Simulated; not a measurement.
Cells marked so need not be the phases stable at ambient conditions, and some may be hypothetical.

No gap correction and no spin-orbit coupling; mid-gap values are interpolated between computed energies.

A. TeO2 (P4_32_12, not sure to be the ambient phase, 12 atoms a cell, 14.9 Å³ an atom), along the normal of (100)
B. CdTe (P6_3mc, wurtzite, not sure to be the ambient phase, 4 atoms a cell, 35.3 Å³ an atom), along the normal of (100)
C. HfO2 (Fm-3m, fluorite, 3 atoms a cell, 10.6 Å³ an atom, 4 GPa at this level), along the normal of (001)
D. SiRu (P2_13, not sure to be the ambient phase, 8 atoms a cell, 13.0 Å³ an atom), along the normal of (111)
E. KF (Fm-3m, rock salt, 2 atoms a cell, 18.7 Å³ an atom), along the normal of (111)

### Question
Rank these by mid-gap decay constant of the slowest evanescent state (lowest first), as the program with r2SCAN gives it.

### Answer
B (0.09 1/Å), D (0.12 1/Å), C (0.30 1/Å), A (0.42 1/Å), E (0.58 1/Å)
